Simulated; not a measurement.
Consider Br vacancy in orthorhombic CsSnBr3, charge state +1. Method: PBE, PAW (plane waves to 420 eV).

Cell of 80 host sites held at the relaxed PBE lattice; one k-point at (0.250, 0.250, 0.250); Fermi-Dirac width 0.01 eV, spin-restricted; finite-size errors left in. No zero-point or tunnelling terms. Spin-orbit coupling is left out. The charge state is imposed; whether it is stable for some Fermi level was not computed. Forms of the defect that were not tried may lie lower.

Barriers: single points on a 2×2×2 k-point mesh shifted by half a step at the bands' geometries.

Relaxed starting cell (atoms counted from 1):

```
Cs16Sn16Br47
1.0
   16.73067     0.00000     0.00000
    0.00000    11.76280     0.00000
    0.00000     0.00000    16.42909
Cs Sn Br
16 16 47
Direct
  0.49471   0.76443   0.99098
  0.47674   0.75104   0.50321
  0.97453   0.75350   0.00435
  0.98425   0.75682   0.50136
  0.21996   0.75977   0.24536
  0.23461   0.75475   0.74764
  0.73321   0.75550   0.24742
  0.72602   0.75484   0.74140
  0.26579   0.23303   0.26685
  0.26902   0.24344   0.74833
  0.77190   0.24587   0.25037
  0.77107   0.24665   0.76183
  0.01818   0.24689   0.49933
  0.02240   0.24637   0.99908
  0.51990   0.24719   0.49961
  0.52363   0.24460   0.99277
  0.00119   0.50126   0.24547
  0.99811   0.50092   0.75301
  0.50697   0.49662   0.25729
  0.50100   0.50034   0.74553
  0.99836   0.99956   0.24648
  0.99986   0.00106   0.75457
  0.49927   0.00089   0.25332
  0.49975   0.00018   0.74531
  0.25430   0.00403   0.00167
  0.24635   0.99771   0.50112
  0.74716   0.00011   0.99966
  0.75322   0.00141   0.50001
  0.25303   0.49972   0.99480
  0.24568   0.50137   0.50052
  0.74577   0.50262   0.00066
  0.75735   0.49801   0.50473
  0.25275   0.74971   0.47637
  0.26363   0.74311   0.98520
  0.75703   0.75254   0.48137
  0.75027   0.75156   0.97532
  0.99371   0.75015   0.27079
  0.00525   0.74966   0.77353
  0.50323   0.74361   0.27123
  0.49593   0.75030   0.76545
  0.49362   0.24710   0.22457
  0.49729   0.25023   0.72909
  0.99946   0.25006   0.22784
  0.00242   0.25210   0.73135
  0.24863   0.24635   0.03223
  0.24358   0.24949   0.51499
  0.74662   0.25148   0.01611
  0.74624   0.25471   0.52848
  0.35082   0.51860   0.64145
  0.85072   0.52186   0.14166
  0.85707   0.52336   0.64923
  0.35953   0.97307   0.14793
  0.35559   0.98066   0.64032
  0.85558   0.98000   0.14002
  0.86123   0.98046   0.64619
  0.10203   0.97016   0.11051
  0.11186   0.97462   0.60550
  0.61208   0.97826   0.10433
  0.60086   0.97295   0.60820
  0.40002   0.47115   0.38816
  0.39568   0.47588   0.90829
  0.89028   0.47168   0.40246
  0.90298   0.47440   0.89252
  0.13585   0.01382   0.35899
  0.14543   0.02295   0.86179
  0.64498   0.02550   0.36033
  0.63860   0.01742   0.85608
  0.39795   0.02586   0.39203
  0.38893   0.02956   0.89791
  0.88848   0.03040   0.39753
  0.89832   0.02771   0.89230
  0.09967   0.53327   0.10762
  0.10800   0.52539   0.59840
  0.60596   0.52559   0.09675
  0.59877   0.52709   0.60685
  0.14323   0.48283   0.34790
  0.15711   0.47709   0.86072
  0.64142   0.47375   0.35073
  0.64116   0.48223   0.85018
```
Cell charge +1.

End state 1 differs by these moves (Å; atoms that move under 0.15 Å are left out):

```json
[
 {"atom": "1", "element": "Cs", "Δx": "-0.16", "Δy": "0.06", "Δz": "0.38"},
 {"atom": "5", "element": "Cs", "Δx": "0.18", "Δy": "-0.08", "Δz": "0.00"},
 {"atom": "6", "element": "Cs", "Δx": "-0.13", "Δy": "0.01", "Δz": "-0.10"},
 {"atom": "9", "element": "Cs", "Δx": "0.12", "Δy": "0.20", "Δz": "-0.15"},
 {"atom": "10", "element": "Cs", "Δx": "-0.27", "Δy": "-0.07", "Δz": "-0.11"},
 {"atom": "17", "element": "Sn", "Δx": "-0.13", "Δy": "-0.01", "Δz": "0.13"},
 {"atom": "29", "element": "Sn", "Δx": "-0.16", "Δy": "0.05", "Δz": "0.19"},
 {"atom": "34", "element": "Br", "Δx": "-0.04", "Δy": "0.13", "Δz": "-0.16"},
 {"atom": "40", "element": "Br", "Δx": "0.02", "Δy": "0.04", "Δz": "0.24"},
 {"atom": "41", "element": "Br", "Δx": "0.13", "Δy": "0.05", "Δz": "0.08"},
 {"atom": "42", "element": "Br", "Δx": "-0.16", "Δy": "0.08", "Δz": "0.10"},
 {"atom": "45", "element": "Br", "Δx": "-0.10", "Δy": "0.12", "Δz": "-0.14"},
 {"atom": "49", "element": "Br", "Δx": "0.06", "Δy": "0.03", "Δz": "0.16"},
 {"atom": "50", "element": "Br", "Δx": "0.14", "Δy": "0.02", "Δz": "0.08"},
 {"atom": "61", "element": "Br", "Δx": "-0.65", "Δy": "0.55", "Δz": "3.78"},
 {"atom": "72", "element": "Br", "Δx": "0.18", "Δy": "-0.02", "Δz": "-0.10"},
 {"atom": "77", "element": "Br", "Δx": "-0.20", "Δy": "0.05", "Δz": "-0.15"},
 {"atom": "79", "element": "Br", "Δx": "0.06", "Δy": "-0.09", "Δz": "0.11"}
]
```

Q: Estimate the forward and backward barriers to end state 1 that PBE, PAW returns for this input.

A: forward 0.20 eV, backward 0.20 eV; at the saddle point atom 61 has neighbours Sn at 2.76 Å. The program found a first-order saddle point.
